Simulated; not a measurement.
## Response to strain in CsCl

Consider CsCl in the CsCl type structure (space group Pm-3m, No. 221).

```xyz
2
Lattice="4.2053 0.0000 0.0000 0.0000 4.2053 0.0000 0.0000 0.0000 4.2053" Properties=species:S:1:pos:R:3 pbc="T T T"
Cs     0.0000     0.0000     0.0000
Cl     2.1026     2.1026     2.1026
```

Cartesian axes are those of the cell as printed.

Strains are applied to the cell and any free atomic positions relax.

Method: PBE, without spin-orbit coupling.

Candidates:
(a) uniaxial strain ε_yy = −2.64 %
(b) strain tensor (xx, yy, zz, yz, xz, xy) = (−1.37, +0.27, +0.82, +0.97, −1.25, −0.89) %
(c) tensor shear ε_xy = −3.05 %
(d) isotropic strain −3.45 %

Notes on the quantities. energy relative to the base: free energy F.

Question: Order them by energy relative to the base, highest first.

Answer: (d) isotropic strain −3.45 % (+21 meV/atom), (a) uniaxial strain ε_yy = −2.64 % (+2.8 meV/atom), (c) tensor shear ε_xy = −3.05 % (+2.1 meV/atom), (b) strain tensor (xx, yy, zz, yz, xz, xy) = (−1.37, +0.27, +0.82, +0.97, −1.25, −0.89) % (+1.5 meV/atom)

No phonon test of stability was made.
